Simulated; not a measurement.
Mg2Ge, response to strain

Consider Mg$_{2}$Ge in the anti-fluorite structure (space group Fm-3m, No. 225).

```
Mg2Ge
1.0
    0.00000     3.18222     3.18222
    3.18222     0.00000     3.18222
    3.18222     3.18222     0.00000
Ge Mg
1 2
Direct
  0.00000   0.00000   0.00000
  0.25000   0.25000   0.25000
  0.75000   0.75000   0.75000
```

Cartesian axes are those of the cell as printed.

Strains are applied to the cell and any free atomic positions relax.

Levels (PAW): PBEsol (420 eV, no spin-orbit coupling); r2SCAN (500 eV, no spin-orbit coupling).

Band gaps by level, all at the geometries relaxed with PBEsol:

```tsv
case	PBEsol	r2SCAN
base	0.08 eV	0.44 eV
isotropic strain −1.42 %	zero	0.40 eV
isotropic strain +0.54 %	0.10 eV	0.45 eV
uniaxial strain ε_zz = +4.73 %	zero	0.33 eV
tensor shear ε_xz = +2.74 %	zero	0.06 eV
```

Single points use the geometry relaxed with PBEsol. No phonon test of stability was made. The final runs are not spin-polarised. Gaps under 0.05 eV, about the width of the smearing, are given as zero. A zero or small gap of Mg2Ge can be the functional's error rather than a property of the material.
